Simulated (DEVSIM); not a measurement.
System: abrupt CdTe n-p junction, at 350 K.

```tsv
layer (left to right)	material	thickness (μm)	Nd (cm⁻³)	Na (cm⁻³)	τn (s)	τp (s)
1	CdTe	0.570	2.3e15	-	3.7e-8	3.7e-8
2	CdTe	0.340	-	1.1e17	3.7e-8	3.7e-8
```

Left contact: ohmic. Right contact: ohmic. Voltage is applied to the left contact. Recombination: SRH at mid-gap, Auger. Mobility is constant in doping.

This is a model device: material constants are rounded textbook-type values typed into the input, and sizes, dopings and lifetimes were drawn at random. Values at 300 K; Nc and Nv go as T^1.5, mobilities as T to minus their exponent, the gap by Varshni's rule with the affinity fixed.

| parameter | CdTe |
|---|---|
| gap (eV) | 1.5 |
| affinity (eV) | 4.28 |
| permittivity | 10.2 |
| Nc (cm⁻³) | 8e17 |
| Nv (cm⁻³) | 1.8e19 |
| μn (cm²/Vs) | 1000 |
| μp (cm²/Vs) | 80 |
| T exponent of μn | 1.7 |
| T exponent of μp | 1.5 |
| Cn (cm⁶/s) | 1e-30 |
| Cp (cm⁶/s) | 1e-30 |
| Varshni α (eV/K) | 0.00031 |
| Varshni β (K) | 108 |

Model (solved in DEVSIM): 1D drift-diffusion, Boltzmann statistics, complete ionisation; no tunnelling, impact ionisation, image-force lowering or self-heating.

Q: Give the dark forward current.

A: 
| V (V) | J (A/cm²) |
|---|---|
| -0.05 | -1.4e-9 |
| -0.10 | -4.5e-9 |
| -0.15 | -1.2e-8 |
| -0.20 | -2.9e-8 |
| -0.25 | -7.1e-8 |
| -0.30 | -1.7e-7 |
| -0.35 | -4.3e-7 |
| -0.40 | -1.1e-6 |
| -0.45 | -2.8e-6 |
| -0.50 | -8.0e-6 |
| -0.55 | -2.4e-5 |
| -0.60 | -8.2e-5 |
| -0.65 | -0.00030 |
| -0.70 | -0.0012 |
| -0.75 | -0.0052 |
| -0.80 | -0.023 |
| -0.85 | -0.10 |
| -0.90 | -0.46 |
| -0.95 | -2.0 |
| -1.00 | -8.5 |
| -1.05 | -32 |
| -1.10 | -110 |
| -1.15 | -340 |
| -1.20 | -840 |
| -1.25 | -1700 |
| -1.30 | -2700 |
